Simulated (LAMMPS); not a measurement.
Size series of Si (diamond structure), shape wire, axis or normal [110], heated in steps at 2.5e+12 K/s, fast enough to overshoot.

Model: classical MD, pair style tersoff, file SiC_Erhart-Albe.tersoff (LAMMPS).

```json
[
 {"atoms": "136", "melting temperature": "about 1700 K (steps of 51 K)"},
 {"atoms": "472", "melting temperature": "-"},
 {"atoms": "1048", "melting temperature": "about 2510 K (steps of 51 K)"}
]
```

Caution (row 472): the potential energy dips on heating as the particle rearranges, so no melting point is read from it.
